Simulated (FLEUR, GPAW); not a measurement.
A GPAW input for a self-consistent single point of a sheet of PtSe₂ (3 atoms in the cell) (DFT PBE, plane waves, GPAW PAW datasets PBE (gpaw-data 1.0.1)):

```python
from ase import Atoms
from ase.units import GPa
from gpaw import GPAW, PW

atoms = Atoms(['Pt', 'Se', 'Se'],
              cell=[[3.607886, 0.000000, 0.000000],
                    [-1.803943, 3.124521, 0.000000],
                    [0.000000, 0.000000, 16.982038]],
              scaled_positions=[[-0.005291, -0.025962, 0.500093],
                                [0.338956, 0.676260, 0.586683],
                                [0.666336, 0.349702, 0.413225]],
              pbc=True)

calc = GPAW(mode=PW(600),
            xc='PBE',
            kpts=(7, 7, 1),
            occupations={'name': 'methfessel-paxton', 'width': 0.1, 'order': 0},
            nbands=-11,
            convergence={'forces': 0.001},
            symmetry={'symmorphic': False, 'tolerance': 0.0005},
            maxiter=150,
            txt='-')

atoms.calc = calc

energy = atoms.get_potential_energy()
print('Energy (eV):', round(energy, 6))
forces = atoms.get_forces()
print('Forces (eV/Ang):')
print(forces.round(5))
stress = atoms.get_stress()
print('Stress (GPa, Voigt):', (stress / GPa).round(4))
```

**Question.** Give the FLEUR input for the same structure, mesh, smearing and functional.

**Answer.** One input that does it (others would too):

Input of the input generator:

```
scf PtSe2
&input film=t /
6.8179165053 -0.0000000177 0.0000000000
-3.4089582373 5.9044889033 0.0000000000
0.0000000000 0.0000000000 14.5665102100 11.5665102100
1.0
1.0 1.0 1.0

3
78 -0.0052910000 -0.0259620000 0.0044607047
34 0.3389560000 0.6762600000 2.7832551050
34 0.6663360000 0.3497020000 -2.7832551050

&comp jspins=1 /
&kpt div1=7 div2=7 div3=1 /
&end /
```

```xml
<?xml version="1.0" encoding="UTF-8" standalone="no"?>
<fleurInput fleurInputVersion="0.39">
   <comment>
      scf PtSe2                                                                                           
   </comment>
   <calculationSetup>
      <cutoffs Kmax="3.6" Gmax="10.8" GmaxXC="10.8" numbands="0"/>
      <scfLoop itmax="100" minDistance="0.00001" maxIterBroyd="99" imix="Anderson" alpha="0.05" precondParam="0.8" spinf="2.0"/>
      <coreElectrons ctail="T" frcor="F" kcrel="0" coretail_lmax="0"/>
      <xcFunctional name="pbe" relativisticCorrections="F"/>
      <magnetism jspins="1"/>
      <soc l_soc="F" theta="0.0" phi="0.0" spav="F"/>
      <expertModes spex="0" secvar="F"/>
      <geometryOptimization l_f="T" forcealpha="1.0" forcemix="BFGS" epsdisp="0.00001" epsforce="0.00001"/>
      <ldaU l_linMix="F" mixParam="0.05" spinf="1.0"/>
   </calculationSetup>
   <cell>
      <bzIntegration valenceElectrons="48.0" mode="gauss" fermiSmearingEnergy="0.00367493">
         <kPointListSelection listName="default-1"/>
         <!-- k-points included here -->
         <xi:include xmlns:xi="http://www.w3.org/2001/XInclude" href="kpts.xml"> </xi:include>
      </bzIntegration>
      <!-- symmetry operations included here -->
      <xi:include xmlns:xi="http://www.w3.org/2001/XInclude" href="sym.xml"> </xi:include>
      <filmLattice scale="1.0" dVac="10.1700" dTilda="12.6700">
         <bravaisMatrixFilm>
            <row-1>    6.8179165053000004    -0.0000000177000000</row-1>
            <row-2>   -3.4089582372999998     5.9044889032999999</row-2>
         </bravaisMatrixFilm>
         <vacuumEnergyParameters vacuum="1" spinUp="-.25" spinDown="-.25"/>
         <vacuumEnergyParameters vacuum="2" spinUp="-.25" spinDown="-.25"/>
      </filmLattice>
   </cell>
   <atomSpecies>
      <species name="Platinum (Pt)" element="Pt" atomicNumber="78">
         <mtSphere radius="2.20" gridPoints="761" logIncrement="0.017"/>
         <atomicCutoffs lmax="8" lnonsphr="6"/>
         <electronConfig flipSpins="F">
            <coreConfig>(1s1/2) (2s1/2) (2p1/2) (2p3/2) (3s1/2) (3p1/2) (3p3/2) (4s1/2) (3d3/2) (3d5/2) (4p1/2) (4p3/2) (5s1/2) (4d3/2) (4d5/2) (4f5/2) (4f7/2)</coreConfig>
            <valenceConfig>(5p1/2) (5p3/2) (6s1/2) (5d3/2) (5d5/2)</valenceConfig>
            <stateOccupation state="(6s1/2)" spinUp="0.5" spinDown="0.5"/>
            <stateOccupation state="(5d3/2)" spinUp="1.8" spinDown="1.8"/>
            <stateOccupation state="(5d5/2)" spinUp="2.7" spinDown="2.7"/>
         </electronConfig>
         <energyParameters s="6" p="6" d="5" f="5"/>
         <lo type="SCLO" l="1" n="5" eDeriv="0"/>
      </species>
      <species name="Selenium (Se)" element="Se" atomicNumber="34">
         <mtSphere radius="2.20" gridPoints="761" logIncrement="0.016"/>
         <atomicCutoffs lmax="8" lnonsphr="6"/>
         <electronConfig flipSpins="F">
            <coreConfig>(1s1/2) (2s1/2) (2p1/2) (2p3/2) (3s1/2) (3p1/2) (3p3/2)</coreConfig>
            <valenceConfig>(4s1/2) (3d3/2) (3d5/2) (4p1/2) (4p3/2)</valenceConfig>
            <stateOccupation state="(4p1/2)" spinUp="0.6666666666667" spinDown="0.6666666666667"/>
            <stateOccupation state="(4p3/2)" spinUp="1.3333333333333" spinDown="1.3333333333333"/>
         </electronConfig>
         <energyParameters s="4" p="4" d="3" f="4"/>
      </species>
   </atomSpecies>
   <atomGroups>
      <atomGroup species="Platinum (Pt)">
         <filmPos label="                   1">-.0052910000 -.0259620000 .0044607047</filmPos>
         <force calculate="T" relaxXYZ="TTT"/>
      </atomGroup>
      <atomGroup species="Selenium (Se)">
         <filmPos label="                   2">.3389560000 -.3237400000 2.7832551050</filmPos>
         <force calculate="T" relaxXYZ="TTT"/>
      </atomGroup>
      <atomGroup species="Selenium (Se)">
         <filmPos label="                   3">-.3336640000 .3497020000 -2.7832551050</filmPos>
         <force calculate="T" relaxXYZ="TTT"/>
      </atomGroup>
   </atomGroups>
   <output dos="F" band="F" slice="F">
      <checks vchk="F" cdinf="F"/>
      <bandDOS minEnergy="-.5*Htr" maxEnergy="0.5*Htr" sigma="0.015" storeEVData="T"/>
      <vacuumDOS vacdos="F" integ="F" star="F" nstars="0" locx1="0.0" locy1="0.0" locx2="0.0" locy2="0.0" nstm="0" tworkf="0.0"/>
      <unfoldingBand unfoldBand="F" supercellX="1" supercellY="1" supercellZ="1"/>
      <plotting iplot="0" polar="F">
         <plot TwoD="T" vec1="  1.0  0.0  0.0" vec2="  0.0  1.0  0.0" vec3="  0.0  0.0  1.0" zero="  0.0  0.0 -0.5" file="plot"/>
      </plotting>
      <chargeDensitySlicing numkpt="0" minEigenval="0.0" maxEigenval="0.0" nnne="0" pallst="F"/>
      <specialOutput eonly="F"/>
      <magneticCircularDichroism mcd="F" energyLo="-10.0" energyUp="0.0"/>
   </output>
  <!-- We include the file relax.xml here to enable relaxations (see documentation) -->
  <xi:include xmlns:xi="http://www.w3.org/2001/XInclude" href="relax.xml"> <xi:fallback/> </xi:include>
</fleurInput>
```

Basis, cutoffs, solver keys and any potentials are the target program's own. This input uses DFT, PBE, all-electron FLAPW (FLEUR, film geometry), scalar-relativistic valence.

The starting cell was generated: these elements placed on a structure prototype, without a prior relaxation; it need not be a known phase or ordering of this composition. Its lattice was rescaled in the plane by a random factor within 2.5 % of one. For this run, on top of that: atoms moved at random.
